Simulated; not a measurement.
BAs (Imm2), PBE with spin-orbit coupling, rigid bands run with an electronic-structure code: Condition of this run: biaxial stress in (110) of 6.4 GPa (compression positive) (the target of the relaxation). band gap 0.83 eV, N_c = 1.49e19 cm⁻³ and N_v = 4.41e18 cm⁻³ at 300 K, conductivity masses along z (a = (0.02, 2.37, 2.34) Å; b = (2.37, 0.02, 2.34) Å; c = (2.40, 2.40, 0.00) Å) of 1.64 mₑ (electrons) and 0.360 mₑ (holes). Take k_BT = 0.02585 eV.

Task: What thermal injection velocity √(2k_BT/πm) limits a ballistic channel along the direction named?

Result: 4.20e6 cm/s for electrons and 8.97e6 cm/s for holes, a ratio of √(m_h/m_e) = 0.469, for dilute carriers.

Task: Find the intrinsic carrier density and the intrinsic Fermi level.

Result: n_i = √(N_c N_v) exp(−E_g/2k_BT) = 8.11e18 × exp(−16.05) = 8.7e11 cm⁻³. The level lies (k_BT/2) ln(N_v/N_c) = -16 meV from mid-gap (positive towards the conduction band). Each 0.1 eV added to the gap lowers n_i by a factor of 6.9.

Task: A film of it is 8 nm thick, with its normal along the direction named. Estimate the confinement energies in an infinite well.

Result: ħ²π²/(2m t²) = 0.376 eV·nm²/(m/mₑ × t²) gives 3.58 meV for electrons and 16.3 meV for holes, so the gap would widen to about 0.85 eV. Finite barriers and nonparabolic bands lower this, and with several valleys or bands the heaviest mass along the normal sets the lowest level, not this average.

Rigid, parabolic bands with the computed gap; masses take one relaxation time for all states. Geometry: cell and atoms relaxed with PBEsol.
